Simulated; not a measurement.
System: CrCl2 (Pnnm, No. 58). Method: PBEsol-D3(BJ) (PAW).

Numerical settings: plane-wave cutoff 520 eV, 10×6×6 k mesh (along the axes of the cell as run), Fermi–Dirac smearing 0.01 eV, spin-polarised with parallel moments, scalar-relativistic PAW data made under PBE.

Cell (relaxed at this level):

```
CELL_PARAMETERS angstrom
      3.54019     0.00000     0.00000
      0.00000     5.63931     0.00000
      0.00000     0.00000     5.96078
ATOMIC_POSITIONS crystal
  Cr 0.00000 0.00000 0.00000
  Cr 0.50000 0.50000 0.50000
  Cl 0.00000 0.27521 0.33043
  Cl 0.50000 0.77521 0.16957
  Cl 0.50000 0.22479 0.83043
  Cl 0.00000 0.72479 0.66957
```
The run started spin-polarised and ended ferromagnetic, with 8.0 μB per cell.

Q: Give the computed bulk modulus.

A: 
- bulk modulus = 41.9 GPa

Note: the magnetic order was assumed, not searched for or taken from measurement; the volume lies 14 % below that of the published cell; the bulk modulus comes from volumes at which shape and atoms were relaxed; functionals without U or exact exchange can leave correlated insulators metallic, so the missing gap need not be real.

The result took around 23 core-minutes (rough).

The program is a code for electronic structure.
